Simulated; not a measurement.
A user runs the unnamed code on a (001) slab of CoSi (cut from a parent of space group no. 198; 24 atoms in the cell) and asks whether the run is sound. The aim is a self-consistent single point with DFT, PBE, plane waves, PAW files.

Cell that was meant: a = 4.3748 Å, b = 4.3748 Å, c = 21.8704 Å, α = 90.00°, β = 90.00°, γ = 90.00°.

Part of the input:

Unnamed-code input:
```yaml
    - { symbol: Si, position: [0.656540, 0.156540, 0.669041] }
    - { symbol: Si, position: [0.843460, 0.843460, 0.769250] }
kpoints:
  mp_grid: { grid: [7, 7, 4] }
hamiltonian:
  xc: pbe
  pseudopotentials: { paw: { folder: ./paw }, kind: paw }
```

Output (repeated stretches shortened):

```
   [... lines left out ...]
Bands: 152, of which v1, the nominal top of the filled ones, is band 126 counted from 1 (125 counted from 0)
Symmetry: 2 space group operations
Space group: P21 (ITA 4), of the structure as read, at distance tolerance 7.5e-5 Å
k-points: 60 of 196 (time reversal used)
Initial density: superposition of atomic densities (neutral atoms: chi_scale 0, normalization atom)
Initial wavefunctions: pseudopotential atomic-orbital guess
Eigensolver: davidson
Functional: x = pbe(κ = 0.804, μ = 0.2195149727645171), c = pbe(β = 0.06672455060314922)
SCF iter   1: F=—  HF=-69162.539285 eV  |F-HF|=—  |Δ(HF+E_count)|=         —  Δρ=1.07e-1  dr2=8.26e1  ethr=3.10e-3  ⟨swp⟩=8.9  Hψ=45917  notcnv=0  defer=218
all-band conjugate gradients solve this SCF's bands
preconditioner: auto → LDOS
SCF iter   2: F=—  HF=-69202.546406 eV  |F-HF|=—  |Δ(HF+E_count)|=    4.00e1  S|Δr|=    0.00e0  Δρ=3.21e-1  dr2=1.23e3  ethr=3.10e-3  ⟨swp⟩=12.1  Hψ=42863  notcnv=0  defer=1143  recentre
   [... lines left out ...]
SCF iter  15: F=—  HF=-69153.092567 eV  |F-HF|=—  |Δ(HF+E_count)|=   2.52e-6  S|Δr|=    0.00e0  Δρ=2.45e-5  dr2=2.00e-6  ethr=1.22e-9  ⟨swp⟩=2.6  Hψ=12882  notcnv=0  defer=1056
SCF iter  16: F=—  HF=-69153.092567 eV  |F-HF|=—  |Δ(HF+E_count)|=   2.85e-8  S|Δr|=    0.00e0  Δρ=9.32e-6  dr2=2.84e-7  ethr=7.95e-10  ⟨swp⟩=2.4  Hψ=13068  notcnv=0  defer=1056
SCF iter  17: F=-69153.092568 eV  HF=-69153.092567 eV  |F-HF|=4.32e-8  |Δ(HF+E_count)|=   1.07e-7  S|Δr|=    0.00e0  Δρ=4.96e-6  dr2=9.54e-8  ethr=3.97e-11  ⟨swp⟩=18.6  Hψ=58706  notcnv=0
SCF 1 converged in 17 iterations: F = -69153.092568 eV  dr2 = 9.54e-8
Stability not checked (fill_not_monotonic)
Free energy (F): -69153.092568 eV
Internal energy: -69153.101949 eV  (E = F + TS)
E sigma→0 (E₀):  -69153.095695 eV
Entropy (-TS):   0.009382 eV (0.391 meV/atom)
Fermi energy:    8.713881 eV
--- Forces (eV/Å), atoms counted from 1 ---
  atom   1  Co    -0.42104485     0.08754372     0.00913528
  atom   2  Co    -0.06033775     0.01437911    -0.02919031
  atom   3  Co    -0.07516109    -0.08457670     0.33063134
   [... lines left out ...]
  atom  24  Si    -0.08327685     0.54275168     0.33122291
--- Stress (GPa, compression-positive) ---
        1.604894       0.000000       0.000000
        0.000000       1.557749       0.304788
        0.000000       0.304788       3.129618
  P = ⅓ Tr σ = 2.0974 GPa (20.974 kbar)
  The stress holds the Pulay correction. Without it, at fixed plane waves, as pw.x and ABINIT print it: P = 2.0440 GPa
```

Problem. Is anything amiss in this input, and did it matter?

Solution. The results can be used. The input holds k-points along the vacuum direction, which can do harm: bands are flat across a wide vacuum, so extra points there mostly cost time. Here they left the results unchanged but did add cost: 60 k-points after symmetry reduction instead of 16. The run converged in 17 iterations, and against the sound input the free energy stays essentially unchanged (within 1 meV/atom) and the largest force stays at 1.180 eV/Å.

The sound input it was made from differs as follows (other fixes are possible):
```diff
-  mp_grid: { grid: [7, 7, 4] }
+  mp_grid: { grid: [7, 7, 1] }
```

With that input, the run converged in 18 iterations: free energy E − TS (on the zero of these files) -69153.0926 eV; Fermi level (on the code's own zero) 8.71 eV; pressure averaged over the cell with its vacuum 2.10 GPa; largest force (vector length) 1.180 eV/Å (DFT, PBE, plane waves, PAW files).

On the sound input: the starting cell comes from a database of computed structures (which also holds hypothetical and non-ambient phases and stackings), without a prior relaxation at this level. The slab is cut from that crystal, and its faces are unrelaxed. Its lattice was rescaled in the plane by a random factor within 2.5 % of one. Spin polarisation is off. Forces in this geometry exceed 1 eV/Å.
